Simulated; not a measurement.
**Al2Cu: Al → P**

Start from Al2Cu (space group I4/mcm, No. 140; a = 6.059 Å, c = 4.874 Å).

Modification: full substitution Al → P, then cell and atoms are relaxed.

All numbers come from PBE (plane waves to 420 eV, PAW, no SOC), earlier PAW set. Settings: 12×12×12 k-points, 0.05 eV Fermi–Dirac smearing.

```
quantity                                   base           changed        shift
-----------------------------  ----------------  ----------------  -----------
density                              4.36 g/cm³        4.77 g/cm³  +0.41 g/cm³
lattice parameter a                     6.059 Å           5.912 Å     -0.147 Å
c/a ratio                                 0.804             0.845       +0.041
space group                    I4/mcm (No. 140)  I4/mcm (No. 140)            –
shortest interatomic distance           2.437 Å           2.169 Å     -0.268 Å
band gap                                   zero              zero            –
```

Final structure:

```
CuP2
1.0
   -2.95603     2.95603     2.49746
    2.95603    -2.95603     2.49746
    2.95603     2.95603    -2.49746
P Cu
4 2
Direct
  0.62972   0.12972   0.75944
  0.87028   0.62972   0.50000
  0.12972   0.37028   0.50000
  0.37028   0.87028   0.24056
  0.25000   0.25000   0.00000
  0.75000   0.75000   0.00000
```

Whether these cells are dynamically stable was not tested. As relaxed here, CuP2 is a hypothetical phase, not in the database extracts checked. All final runs are without spin polarisation.

The program is a quantum-chemistry and plane-wave code.
